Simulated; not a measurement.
```yaml
crystal:
  lattice:
    - [3.21814, 0.00000, 0.00000]
    - [-1.60907, 2.78699, 0.00000]
    - [0.00000, 0.00000, 10.04649]
  atoms:
    - { symbol: Al, position: [0.33333, 0.66667, 0.99633] }
    - { symbol: N, position: [0.33333, 0.66667, 0.18699] }
    - { symbol: Al, position: [0.66667, 0.33333, 0.24261] }
    - { symbol: N, position: [0.66667, 0.33333, 0.43314] }
    - { symbol: Al, position: [0.33333, 0.66667, 0.48855] }
    - { symbol: N, position: [0.33333, 0.66667, 0.67945] }
    - { symbol: Ga, position: [0.66667, 0.33333, 0.74309] }
    - { symbol: N, position: [0.66667, 0.33333, 0.94164] }
```

Level of theory: PBE (plane waves to 420 eV, PAW). Scalar-relativistic, without spin–orbit coupling; PBE gaps are too small against experiment. Its k-point mesh 9×9×3, Fermi–Dirac width 0.01 eV.

This cell holds two materials in layers. Name them, and give its gap.

A (0001) superlattice of 3 layers of AlN and 1 of GaN (both in the wurtzite type), in-plane lattice that of GaN; the cell holds Al3N4Ga1.
* **strain of bulk AlN held on this lattice, in plane and along the normal**: +2.81 %, then -1.69 %
* **PBE gap of the superlattice over the mesh and listed points off it**: 2.96 eV
